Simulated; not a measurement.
Where the default PAW files enter, the runs use the earlier of the program's two default sets.

By LDA and PBEsol, the system below comes out a metal.

Given:

```yaml
crystal:
  lattice:
    - [4.68085, 0.00000, 0.00000]
    - [-2.34042, 4.05373, 0.00000]
    - [2.34042, 1.35124, 0.95547]
  atoms:
    - { symbol: Ta, position: [0.00000, 0.00000, 0.00000] }
```

Space group of this cell: Im-3m, bcc (W type). The cell is taken as given; by PBEsol its mean pressure is -5.1 GPa.

G/A is the ballistic (Sharvin) conductance of the perfect crystal per area, from 24 × 24 wavevectors across the current; differences of about 0.01 in the table are too small to read as trends. The current runs along the normal of the first two printed vectors, the (111) plane. All runs by the program, plane waves and PAW, without spin-orbit coupling; the base is PBEsol.

```json
[
 {"run": "base", "mean pressure (GPa)": "-5.1", "G/A, both spins (10¹⁵ S/m²)": "1.76"},
 {"run": "all lengths scaled by 0.98", "mean pressure (GPa)": "7.7", "G/A, both spins (10¹⁵ S/m²)": "…"},
 {"run": "all lengths scaled by 1.02", "mean pressure (GPa)": "-15.0", "G/A, both spins (10¹⁵ S/m²)": "…"},
 {"run": "lda in place of pbesol", "mean pressure (GPa)": "-10.2", "G/A, both spins (10¹⁵ S/m²)": "1.77"},
 {"run": "lengths across the current scaled by 0.98, ions clamped", "mean pressure (GPa)": "3.1", "G/A, both spins (10¹⁵ S/m²)": "1.86"},
 {"run": "lengths along the current scaled by 1.03, ions clamped", "mean pressure (GPa)": "-10.3", "G/A, both spins (10¹⁵ S/m²)": "…"}
]
```

Q: Complete the blanks.

A: 
- all lengths scaled by 0.98, G/A, both spins (10¹⁵ S/m²): 1.85
- all lengths scaled by 1.02, G/A, both spins (10¹⁵ S/m²): 1.64
- lengths along the current scaled by 1.03, ions clamped, G/A, both spins (10¹⁵ S/m²): 1.75
